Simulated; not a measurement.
Base system: HfB2 (space group P6/mmm, No. 191; relaxed with 0.1 eV smearing).

```yaml
crystal:
  lattice:
    - [3.14568, 0.00000, 0.00000]
    - [-1.57284, 2.72424, 0.00000]
    - [0.00000, 0.00000, 3.48634]
  atoms:
    - { symbol: Hf, position: [0.00000, 0.00000, 0.00000] }
    - { symbol: B, position: [0.66667, 0.33333, 0.50000] }
    - { symbol: B, position: [0.33333, 0.66667, 0.50000] }
```

Cartesian axes are those of the cell as printed.

Computed with PBE/PAW, no SOC.

One thing is altered: uniaxial strain ε_xx = −3.00 %, all other strain components held at zero, atoms relaxed at fixed cell.

### Question
Predict the stress tensor and what it implies for the stiffness.

### Answer
Stress of the strained cell less that of the base (GPa, compression positive):
```
   19.7     0.0     0.0
    0.0     2.1     0.0
    0.0     0.0     4.0
```

Then −Δσ_ii/ε with ε = -0.0300 gives secant stiffness values (nonlinear terms included at this strain): C11 ≈ 657 GPa, C12 ≈ 70 GPa and C13 ≈ 133 GPa.

As a check, the harmonic strain energy −½ V₀ Δσ:ε is 18 meV/atom; the computed energy rise is 18 meV/atom.

Whether these cells are dynamically stable was not tested. All final runs are without spin polarisation.
